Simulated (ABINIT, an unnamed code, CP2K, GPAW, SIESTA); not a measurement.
**One structure in several programs: Li₂O (Fm-3m, 3 atoms in the cell)**

Band-structure calculation.

```yaml
crystal:
  lattice:
    - [0.00000, 2.28078, 2.28078]
    - [2.28078, 0.00000, 2.28078]
    - [2.28078, 2.28078, 0.00000]
  atoms:
    - { symbol: Li, position: [0.75000, 0.75000, 0.75000] }
    - { symbol: Li, position: [0.25000, 0.25000, 0.25000] }
    - { symbol: O, position: [0.00000, 0.00000, 0.00000] }
```

Shared settings, as the unnamed code writes them: kpoints.mp_grid.grid = 6 6 6; scf.occupations.method = fermi_dirac; scf.occupations.width = 0.02 eV. Potentials and cutoffs stand in the table.

```
code                                                                                                                      model  gap along the path (eV)  smallest direct gap (eV)       cutoff
------  -----------------------------------------------------------------------------------------------------------------------  -----------------------  ------------------------  -----------
GPAW                                                                               PBE, GPAW PAW datasets PBE (gpaw-data 1.0.1)                     5.04                      5.53       900 eV
ABINIT                                                 PBE, norm-conserving pseudopotentials (PseudoDojo nc-sr-05 PBE standard)                     5.08                      5.57      1143 eV
CP2K                                                    PBE, GPW, DZVP-MOLOPT-SR-GTH basis, GTH-PBE potentials (GTH_POTENTIALS)                     5.29                      5.50  grid 450 Ry
unnamed                                                                                                  PBE, default PAW files                     5.06                      5.55      default
SIESTA  GGA PBE, numerical atomic orbitals TZP, PseudoDojo PBE standard norm-conserving potentials (rewritten from UPF to PSML)                     5.18                      5.51  grid 300 Ry
```

The spread over the programs that give each value: gap along the path within 0.25 eV; smallest direct gap within 0.07 eV.

CP2K and SIESTA use small atom-centred bases, whose incompleteness enters pressures, forces and empty levels differently from a plane-wave cutoff.

In the gap along the path, CP2K stands apart from the plane-wave programs.

The starting cell comes from a database of computed structures (which also holds hypothetical and non-ambient phases and stackings), without a prior relaxation at this level. Its lattice was rescaled by a random factor within 2.5 % of one.

Left out of this page: Quantum ESPRESSO, Elk and FLEUR (not drawn, or without a comparable value).

Keys are those of the unnamed code.
